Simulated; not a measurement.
Adsorption energy and surface dipole of CH3 on graphene, one in a 3x3 cell, started at the site 'hollow C', worked from the runs' numbers; total energies count from the potentials' own zero.

Calculation: RPBE, at the PBE geometry (plane waves to 420 eV, PAW).

Set-up: 22 atoms; mesh 4x4x1; 0.05 eV smearing; dipole correction on; single point; no symmetry held, on the structure that PBE left; spin-polarised, no spin-orbit, no U, no dispersion correction. At the end it is bonded to C. In PBE it is, or lies within 0.03 eV of, the lowest of the starts that converged; the order may differ at this level.

```tsv
quantity	value
slab with the adsorbate	-4839.705 eV
clean slab, same cell and mesh	-4540.529 eV
reference, CH4(g) − ½ H2(g)	-301.608 eV
area of the cell	47.42 Å²
change of the step from the bottom to the top vacuum level	-0.509 eV
```

Task: What is the adsorption energy against this reference?

Result: E(slab + adsorbate) − E(slab) − E(reference) = 2.43 eV, so in this state the adsorbate is less stable than in the reference, at a coverage of 2.11 a nm².

Task: What dipole does adsorption add to the slab along the outward normal (Helmholtz relation, ε₀ = 0.005526 e/(V·Å))?

Result: p = −ε₀·A·ΔV = 0.133 e·Å = 0.64 D; its positive end points to the vacuum, which lowers the vacuum level.
